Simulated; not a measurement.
# OH on monolayer 1H MoS2, one in a 3x3 cell, started at the site 'top S'

Host crystal: monolayer 1H MoS2, with a band gap (PBE, scalar-relativistic without spin-orbit coupling).

Calculation: PBE (plane waves to 420 eV, PAW).

Set-up: 29 atoms; mesh 2x2x1; 0.01 eV smearing; dipole correction on; 1 atoms held, the rest relaxed; no symmetry held; spin-polarised, ending with about 1.0 μB a cell; orders that need a larger cell were not tried, no spin-orbit, no U, no dispersion correction. At the end it is bonded to S. In PBE it is, or lies within 0.03 eV of, the lowest of the starts that converged.

| Property | Value |
|---|---|
| adsorption energy against H2O(g) − ½ H2(g) | 2.48 eV |
| change of the step from the bottom to the top vacuum level, against the clean slab | -0.10 eV |
| energy released by relaxation | 0.51 eV |
| height of the binding atom over the mean of the host atoms within 0.3 Å of the top one | 1.767 Å |
| magnetic moment of the cell | 1.00 μB |
| nearest host atoms of the binding atom | S at 1.87 Å, S at 3.13 Å, S at 3.40 Å |
| largest move of a host atom | 0.03 Å |
| note | in the relaxation the adsorbate left its starting site by 0.6 Å |
| cost | roughly 28 core-minutes |

A negative adsorption energy means that the adsorbate is more stable on the surface than in its reference.
